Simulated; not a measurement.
We look at the energy of one form of CsCl over another. The value is E(A) − E(B), in meV per atom.

A: CsCl (CsCl type, Pm-3m), 2 atoms in the cell, k-point mesh 8×8×8 on the run's own vectors.
```
CsCl
1.0
    4.20293     0.00000     0.00000
    0.00000     4.20293     0.00000
    0.00000     0.00000     4.20293
Cs Cl
1 1
Direct
  0.00000   0.00000   0.00000
  0.50000   0.50000   0.50000
```

B: CsCl (rock salt, Fm-3m), 2 atoms in the cell; this is a cell whose start was taken from, or built on, an entry of a structure database, and that this text hasn't matched to a measured one, k-point mesh 8×8×8 on the run's own vectors.
```xyz
2
Lattice="0.0000 3.5375 3.5375 3.5375 0.0000 3.5375 3.5375 3.5375 0.0000" Properties=species:S:1:pos:R:3 pbc="T T T"
Cs     0.0000     0.0000     0.0000
Cl     3.5375     3.5375     3.5375
```

Computed with an electronic-structure code (plane waves, PAW), the program's default PAW set, cutoff 420 eV, 500 eV for r2SCAN. The structures are at rest with PBE; other levels are single points on them. HSE06 runs on coarser k-point meshes, mended by the PBE difference between the two meshes. Neutral cells; Fermi-Dirac smearing of at most 0.05 eV in the solids, energies taken to zero width. The lattices are those relaxed with PBE, so at other levels the solids can be strained, which adds to the spread. A dispersion term (D3(BJ), or D4 for r2SCAN) was computed beside these levels and is taken off wherever the name lacks it. Nuclei at rest; no vibrational terms. Spin-orbit coupling is left out.

Give the value at the level r2SCAN.

-2 meV/atom for A less B, too close to call.

How does the value move with the functional?


```tsv
Functional	value (meV/atom)	less r2SCAN
HSE06	41	43
```

The levels shown span 43 meV/atom, from r2SCAN (-2) to HSE06 (41).

The program is a quantum-chemistry and plane-wave code.
